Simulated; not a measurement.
Start of a relaxation of Cu-slab on TiN(111), Ti-ended-slab (a run towards one local minimum of the spacing) (layers strained to one cell):

```xyz
37
Lattice="5.1240 0.0000 0.0000 -2.5620 4.4375 0.0000 0.0000 0.0000 33.9750" Properties=species:S:1:pos:R:3 pbc="T T T"
Ti     0.8540     1.4792     9.0000
Ti     0.8540     4.4375     9.0000
Ti    -1.7080     2.9584     9.0000
N     -0.8540     4.4375    10.2182
N      1.7080     2.9584    10.2182
N     -0.8540     1.4792    10.2182
Ti     0.0000     0.0000    11.4364
Ti     0.0000     2.9584    11.4364
Ti     2.5620     1.4792    11.4364
N      0.8540     1.4792    12.6546
N      0.8540     4.4375    12.6546
N     -1.7080     2.9584    12.6546
Ti    -0.8540     4.4375    13.8728
Ti     1.7080     2.9584    13.8728
Ti    -0.8540     1.4792    13.8728
N      0.0000     0.0000    15.0910
N      0.0000     2.9584    15.0910
N      2.5620     1.4792    15.0910
Ti     0.8540     1.4792    16.3092
Ti     0.8540     4.4375    16.3092
Ti    -1.7080     2.9584    16.3092
Cu     1.2810     0.7396    18.7920
Cu     0.0000     2.9584    18.7920
Cu     3.8430     0.7396    18.7920
Cu     2.5620     2.9584    18.7920
Cu    -1.2810     3.6980    20.8532
Cu     0.0000     1.4792    20.8532
Cu     1.2810     3.6980    20.8532
Cu     2.5620     1.4792    20.8532
Cu     0.0000     0.0000    22.9143
Cu    -1.2810     2.2188    22.9143
Cu     2.5620     0.0000    22.9143
Cu     1.2810     2.2188    22.9143
Cu     1.2810     0.7396    24.9754
Cu     0.0000     2.9584    24.9754
Cu     3.8430     0.7396    24.9754
Cu     2.5620     2.9584    24.9754
```

Calculation: PBE+D3(BJ) (plane waves to 420 eV, PAW). Scalar-relativistic, without spin–orbit coupling; the runs are not spin-polarised. Its k-point mesh 7×7×1, Fermi–Dirac width 0.05 eV. A dipole correction is on.

Held fixed: the whole cell; x and y of atoms 30, 31, 32, 33, 34, 35, 36, 37 are held; free forces relaxed under 0.02 eV/Å.

What does it relax into, and how much energy is released?

The energy falls by 0.968 eV, and the end has space group P3, which the start had and the run cannot lower; the largest move of an atom within the cell is 0.238 Å (Cu23).

```xyz
37
Lattice="5.1240 0.0000 0.0000 -2.5620 4.4375 0.0000 0.0000 0.0000 33.9750" Properties=species:S:1:pos:R:3 pbc="T T T"
Ti     0.8539     1.4793     9.2225
Ti     0.8539     4.4373     9.2225
Ti    -1.7078     2.9584     9.2225
N     -0.8540     4.4376    10.3430
N      1.7080     2.9583    10.3430
N     -0.8540     1.4792    10.3430
Ti     0.0000     0.0000    11.5584
Ti     0.0000     2.9584    11.5607
Ti     2.5620     1.4792    11.5580
N      0.8538     1.4799    12.8108
N      0.8535     4.4370    12.8108
N     -1.7072     2.9582    12.8108
Ti    -0.8565     4.4416    14.0607
Ti     1.7127     2.9585    14.0607
Ti    -0.8562     1.4750    14.0607
N      0.0000     0.0000    15.2837
N      0.0000     2.9584    15.2331
N      2.5620     1.4792    15.2837
Ti     0.8352     1.5115    16.3959
Ti     0.8354     4.4051    16.3959
Ti    -1.6707     2.9585    16.3959
Cu     1.3618     0.6073    18.6314
Cu     0.0000     2.9584    18.5541
Cu     3.9172     0.8758    18.6314
Cu     2.4070     2.9545    18.6314
Cu    -1.2915     3.6607    20.6700
Cu     0.0375     1.4887    20.6700
Cu     1.2540     3.7256    20.6700
Cu     2.5620     1.4792    20.6721
Cu     0.0000     0.0000    22.6952
Cu    -1.2810     2.2188    22.7036
Cu     2.5620     0.0000    22.7036
Cu     1.2810     2.2188    22.7036
Cu     1.2810     0.7396    24.7432
Cu     0.0000     2.9584    24.7440
Cu     3.8430     0.7396    24.7432
Cu     2.5620     2.9584    24.7432
```
